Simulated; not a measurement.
The starting structures come from a database of crystals and need not be the phases stable at ambient conditions.

Evanescent states of MoSe₂ (R3m, not sure to be the ambient phase, 3 atoms a cell, 19.7 Å³ an atom) along the normal of (101)

Calculation: PBEsol (plane waves, PAW).

The gap is the functional's own, uncorrected, and κ follows it; spin-orbit coupling is left out. Mid-gap values are interpolated between the computed energies.

Energies count from the valence-band top; κ is the least over a 10×6 mesh across the current.

```
E (eV)  κ (1/Å)  where
------  -------  -----
0.03      0.076  off Γ
0.09      0.132  off Γ
0.15      0.171  off Γ
0.21        ___  off Γ
0.27        ___  off Γ
0.33        ___  off Γ
0.39        ___  off Γ
0.45        ___  off Γ
0.51        ___  off Γ
0.57      0.137  off Γ
0.63      0.107  off Γ
0.69      0.057  off Γ
```

Problem. Fill in the missing entries.

Solution. 
- 0.21, κ (1/Å): 0.204
- 0.27, κ (1/Å): 0.210
- 0.33, κ (1/Å): 0.208
- 0.39, κ (1/Å): 0.195
- 0.45, κ (1/Å): 0.179
- 0.51, κ (1/Å): 0.160
